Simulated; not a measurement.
# A computed series for InP: response to strain

Consider InP in the zinc blende structure (space group F-43m, No. 216; a = 5.9070 Å). Axes: x, y, z lie along the cube axes.

Strains are applied to the cell and any free atomic positions relax; under biaxial strain the out-of-plane vector relaxes too.

All numbers come from r2SCAN (plane waves to 500 eV, PAW, no SOC).

Candidates:
(a) biaxial strain −2.22 %, plane normal [001]
(b) tensor shear ε_yz = −0.50 %
(c) isotropic strain −4.11 %
(d) biaxial strain −1.70 %, plane normal [111]

Notes on the quantities. energy relative to the base: free energy F.

Task: Order them by energy relative to the base, highest first.

Result: (c) isotropic strain −4.11 % (+97 meV/atom), (a) biaxial strain −2.22 %, plane normal [001] (+7.7 meV/atom), (d) biaxial strain −1.70 %, plane normal [111] (+6.9 meV/atom), (b) tensor shear ε_yz = −0.50 % (+0.4 meV/atom)

Relaxations started from symmetric cells, and stability against distortions was not tested. No other phases were tried; the real material may already have changed phase under such loads.

The program is a quantum-chemistry and plane-wave code.
